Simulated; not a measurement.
PBE against r2SCAN: ZrN, strain tensor (xx, yy, zz, yz, xz, xy) = (−1.14, −1.88, +0.47, +0.90, +0.98, +0.53) %

Start from ZrN in the rock salt structure (space group Fm-3m, No. 225; a = 4.5951 Å; relaxed with 0.1 eV smearing). Axes: x, y, z lie along the cube axes.

(Cell as relaxed with PBE.)

Levels (PAW): PBE (420 eV, scalar-relativistic without spin-orbit coupling); r2SCAN (500 eV, spin-orbit coupling left out).

Each level relaxes its own structure.

```tsv
base	PBE	r2SCAN
volume per atom	12.13 Å³	12.06 Å³
lattice parameter a	8.683 bohr	8.667 bohr
band gap	zero	zero
```

The change: strain tensor (xx, yy, zz, yz, xz, xy) = (−1.14, −1.88, +0.47, +0.90, +0.98, +0.53) %; the atoms relax in the strained cell.

| quantity | PBE | r2SCAN |
|---|---|---|
| energy relative to the base (free energy F) | +15 meV/atom | +16 meV/atom |
| stress (xx, yy, zz, yz, xz, xy; compression positive) | (8.3, 12.0, 1.0, -2.2, -2.4, -1.4) GPa | (8.7, 12.6, 1.1, -2.4, -2.6, -1.5) GPa |

PBE's energy relative to the base lies 0.7 meV/atom below r2SCAN's. Neither level is exact; r2SCAN is the comparison here, not a measurement.

Stability against distortions was not tested. All final runs are without spin polarisation. An odd electron count without spin: ZrN.
